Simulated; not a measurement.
ZnO-ML on ZnO-ML on ZnO-ML on ZnO-ML (facing O atop O and Zn atop Zn, which symmetry holds and which is mostly a maximum against sliding; ZnO-ML a predicted or substrate-bound sheet, here free), space group P-6m2.

```yaml
crystal:
  lattice:
    - [3.27111, 0.00000, 0.00000]
    - [-1.63556, 2.83287, 0.00000]
    - [0.00000, 0.00000, 28.05000]
  atoms:
    - { symbol: Zn, position: [0.33333, 0.66667, 0.31362] }
    - { symbol: O, position: [0.66667, 0.33333, 0.31263] }
    - { symbol: Zn, position: [0.33333, 0.66667, 0.43797] }
    - { symbol: O, position: [0.66667, 0.33333, 0.43792] }
    - { symbol: Zn, position: [0.33333, 0.66667, 0.56203] }
    - { symbol: O, position: [0.66667, 0.33333, 0.56208] }
    - { symbol: Zn, position: [0.33333, 0.66667, 0.68638] }
    - { symbol: O, position: [0.66667, 0.33333, 0.68737] }
```

Calculation: PBE+D3(BJ) (plane waves to 420 eV, PAW). Scalar-relativistic, without spin–orbit coupling; PBE gaps are too small against experiment. Its k-point mesh 12×12×1, Fermi–Dirac width 0.01 eV. A dipole correction is on.

Q: List the levels next to the gap at Γ, from the top of the valence band (the table ends after a fixed count of bands, which can cut a degenerate set).

A: 
```csv
band,E − E_v (eV)
v4,0.000
v3,0.000
v2,0.000
v1,0.000
c1,0.883
c2,1.446
c3,2.173
c4,2.955
```
